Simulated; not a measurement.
Input and output of a self-consistent single point for MoC (P6_3/mmc, 8 atoms in the cell) (unnamed code).

Level of theory: PBEsol with spin-orbit coupling, PAW files made with PBE (plane waves; the unnamed code).

```
CELL_PARAMETERS angstrom
      2.96304     0.00000     0.00000
     -1.48152     2.56607     0.00000
      0.00000     0.00000    10.82098
ATOMIC_POSITIONS crystal
  Mo 0.66667 0.33333 0.87880
  Mo 0.33333 0.66667 0.12120
  Mo 0.33333 0.66667 0.37880
  Mo 0.66667 0.33333 0.62120
  C  0.00000 0.00000 0.00000
  C  0.00000 0.00000 0.50000
  C  0.66667 0.33333 0.25000
  C  0.33333 0.66667 0.75000
```

Reference input (self-consistent single point, DFT, PBEsol, plane waves, PAW files made with PBE): kpoints.mp_grid.grid = 11 11 3; hamiltonian.xc = pbesol; hamiltonian.pseudopotentials = {kind: paw} (an earlier, softer set of the program's PAW files); scf.occupations.method = fermi_dirac; scf.occupations.width = 0.136 eV. This run's input differs from it in these lines:

Unnamed-code input:
```diff
@@ -18,3 +18,6 @@
   xc: pbesol
-  pseudopotentials: { paw: { folder: ./paw }, kind: paw }
+  pseudopotentials: { paw: { folder: ./paw }, kind: paw_fr }
+magnetization:
+  noncollinear: true
+  spin_orbit: true
 scf:
```

The program printed (abridged):

```
SCF iter   1: F=—  HF=-20592.046660 eV  |F-HF|=—  |Δ(HF+E_count)|=         —  Δρ=1.95e-1  dr2=4.44e1  dr2_m=0.00e0 (ungated)  ethr=3.10e-3  |M|=0.00e0 ∫|m|=0.00e0 μB  |m|>n=0.0e0 m-floor=0.0e0 τ_xc=0.0e0  β_m=0.30  ⟨swp⟩=4.1  Hψ=6293  notcnv=0
all-band conjugate gradients solve this SCF's bands
preconditioner: auto → Kerker (q_TF=auto, 2.668 Å⁻¹)
spin=Noncollinear: Kerker preconditioning applied to the charge; magnetization (m_x, m_y, m_z) channels mix plain (no charge-response kernel on spin).
   [... lines left out ...]
SCF iter   8: F=—  HF=-20581.452422 eV  |F-HF|=—  |Δ(HF+E_count)|=   9.48e-6  Δρ=3.85e-5  dr2=1.74e-6  dr2_m=0.00e0 (ungated)  ethr=2.03e-8  |M|=0.00e0 ∫|m|=0.00e0 μB  |m|>n=0.0e0 m-floor=0.0e0 τ_xc=0.0e0  β_m=0.97  ⟨swp⟩=2.0  Hψ=2224  notcnv=0  defer=346
SCF iter   9: F=-20581.452421 eV  HF=-20581.452421 eV  |F-HF|=5.06e-8  |Δ(HF+E_count)|=   2.88e-7  Δρ=7.60e-6  dr2=6.35e-8  dr2_m=0.00e0 (ungated)  ethr=1.39e-10  |M|=0.00e0 ∫|m|=0.00e0 μB  |m|>n=0.0e0 m-floor=0.0e0 τ_xc=0.0e0  ⟨swp⟩=9.6  Hψ=7708  notcnv=0
SCF 1 converged in 9 iterations: F = -20581.452421 eV  dr2 = 6.35e-8
Magnetization: |M| = 0.0000 μB,  M = (+0.0000, +0.0000, +0.0000) μB
Absolute magnetization: 0.0000 μB (∫|m|)
  site 0: m = (+0.0000, +0.0000, +0.0000) μB, |m| = 0.0000 μB  (R = 0.89 Å)
  site 1: m = (+0.0000, +0.0000, +0.0000) μB, |m| = 0.0000 μB  (R = 0.89 Å)
  site 2: m = (+0.0000, +0.0000, +0.0000) μB, |m| = 0.0000 μB  (R = 0.89 Å)
  site 3: m = (+0.0000, +0.0000, +0.0000) μB, |m| = 0.0000 μB  (R = 0.89 Å)
  site 4: m = (+0.0000, +0.0000, +0.0000) μB, |m| = 0.0000 μB  (R = 0.89 Å)
  site 5: m = (+0.0000, +0.0000, +0.0000) μB, |m| = 0.0000 μB  (R = 0.89 Å)
  site 6: m = (+0.0000, +0.0000, +0.0000) μB, |m| = 0.0000 μB  (R = 0.91 Å)
  site 7: m = (+0.0000, +0.0000, +0.0000) μB, |m| = 0.0000 μB  (R = 0.91 Å)
Free energy (F): -20581.452421 eV
   [... lines left out ...]
Fermi energy:    20.014933 eV
   [... lines left out ...]
  atom   8  C      0.00000000     0.00000000     0.00000000
--- Stress (GPa, compression-positive) ---
       -0.398432      -0.000000      -0.000000
        0.000000      -0.398432      -0.000000
       -0.000000      -0.000000      -3.974751
  P = ⅓ Tr σ = -1.5905 GPa (-15.905 kbar)
  The stress holds the Pulay correction. Without it, at fixed plane waves, as pw.x and ABINIT print it: P = -1.7570 GPa
```

The run converged in 9 iterations. Against the reference run the pressure stays at -1.59 GPa and the largest force moves little (0.127 to 0.123 eV/Å).

The starting cell comes from a database of computed structures (which also holds hypothetical and non-ambient phases and stackings), without a prior relaxation at this level. Its lattice was rescaled by a random factor within 2.5 % of one. The unnamed code's pressure includes its estimate of the finite-basis (Pulay) stress.

Cost on one core of a shared machine: roughly 40 s.
